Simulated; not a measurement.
System: interstitial H in rhombohedral GeTe (charge state +1). The step: a concerted move, in which Ge travels most (a rearrangement that moves the defect's centre by under 1 Å); the atom moves 1.03 Å along (0.22, 0.11, -0.06) of the unit cell; at the end the H atom holds a host Ge site and a host atom stands off its site; the moving atom starts with neighbours H at 1.56 Å and ends with H at 1.56 Å. A PBE band (plane-wave PAW, one k-point at (0.125, 0.250, 0.250), 54 host sites, 28 SCF runs with any check of the saddle's order, static, no finite-size correction) gives a forward barrier of 0.34 eV. The saddle point's order was not checked, and it lies on a symmetry element of the cell, where a band can be held. The charge state is imposed; whether it is stable for some Fermi level was not computed. Sites that were not tried may lie lower.

Single points at the band's start and saddle point can refine it. Rough cost of one point, in units of the band's mean SCF on the same machine:

| Level | Cost of one point |
|---|---|
| PBE, a 2×2×2 k-point mesh shifted by half a step along c | about 5 |
| r2SCAN at 500 eV, one k-point at (0.125, 0.250, 0.250) | about 3 |

Which of these move the barrier by more than 0.1 eV, and how far does each move it?

Not one does. PBE, a 2×2×2 k-point mesh shifted by half a step along c: +0.04 eV; r2SCAN at 500 eV, one k-point at (0.125, 0.250, 0.250): +0.08 eV. Each functional is compared with PBE at the same k-points.

The program is a first-principles code.
